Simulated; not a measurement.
Worked calculations on one periodic cell of amorphous Si₂₈O₁₄N₂₈: Si28O14N28, 70 atoms, volume 873.2 Å³, made by a melt-quench on the CHGNet potential and relaxed with DFT. Computed with PBE, scalar-relativistic without spin-orbit coupling (plane waves to 420 eV, PAW). Sampling: a 2×2×2 Γ-centred mesh; Fermi-Dirac width 0.02 eV; no spin polarisation. The cell is small and was quenched far faster than a real film, so it is one sample of the glass.

### Question
What are its mass density and number density?

### Answer
Mass: 28 × 28.085 + 14 × 15.999 + 28 × 14.007 = 1402.6 u. With 1 u/Å³ = 1.66054 g/cm³ the density is 1402.6 × 1.66054 / 873.2 = 2.67 g/cm³; the number density is 70 / 873.2 = 0.0802 atoms/Å³.

### Question
Count formal charges (Si +4, O -2, N -3). What does the count lead one to expect at the Fermi level, and what does the calculation give?

### Answer
28 × (+4) + 14 × (-2) + 28 × (-3) = 0. The charges balance, so the anion-derived valence states can be full and a gap can open. The calculation finds a gap of 2.27 eV between the highest filled and lowest empty level on this mesh. The cell has 0 cation-cation bonds.

Bonds are counted up to Si-Si 2.60 Å, Si-O 1.92 Å, Si-N 2.34 Å, O-O 1.58 Å, O-N 1.64 Å, N-N 1.70 Å. Two cations that share two anions don't count as bonded, nor two that share one unless they lie closer than Si-Si 2.38 Å. Counted neighbours: Si: 1 with 3, 25 with 4, 2 with 5; O: 14 with 2; N: 1 with 2, 25 with 3, 2 with 4.

### Question
Set the mean coordination against the 8 − N rule, and count mechanical constraints (r/2 for stretching, 2r − 3 for bending at each atom with r ≥ 2) against the 3 degrees of freedom.

### Answer
The rule gives (28 × 4 + 14 × 2 + 28 × 3)/70 = 3.20; the cell has 226/70 = 3.23. Summing the constraints over the counted atoms gives 355.0/70 = 5.07 per atom, so by this count the network is rigid and over-constrained. The count takes every angle as intact, which overstates rigidity where angles are soft (at bridging oxygen, at over-coordinated atoms).
